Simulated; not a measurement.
ZrO2 (Pnma, No. 62, 12 atoms in the cell; start mp-755089; a measured phase of this formula has another space group), treated with r²SCAN+SOC (plane waves, PAW).

Numerical settings: plane-wave cutoff 560 eV, 4×8×6 k mesh (along the axes of the cell as run), Fermi–Dirac smearing 0.01 eV, PAW data made under PBE.

Cell (relaxed with PBEsol):

```
ZrO2
1.0
    7.64635     0.00000     0.00000
    0.00000     3.42459     0.00000
    0.00000     0.00000     5.39372
Zr O
4 8
Direct
  0.83014   0.25000   0.14329
  0.16986   0.75000   0.85671
  0.66986   0.75000   0.64329
  0.33014   0.25000   0.35671
  0.10995   0.25000   0.10887
  0.89005   0.75000   0.89113
  0.39005   0.75000   0.60887
  0.60995   0.25000   0.39113
  0.35723   0.75000   0.13051
  0.64277   0.25000   0.86949
  0.14277   0.25000   0.63051
  0.85723   0.75000   0.36949
```

Problem. Predict the band gap, smallest direct gap on the k points sampled and Γ–Γ gap.

Solution. 
- band gap: 4.74 eV (indirect)
- smallest direct gap on the k points sampled: 4.86 eV
- Γ–Γ gap: 5.02 eV

Note: cell and atoms aren't relaxed at this level (largest force component 0.09 eV/Å, pressure 3.3 GPa).

Computed values are for the static lattice.

A start named mp-… is a Materials Project structure, which need not be a measured phase.

The program is an electronic-structure code.
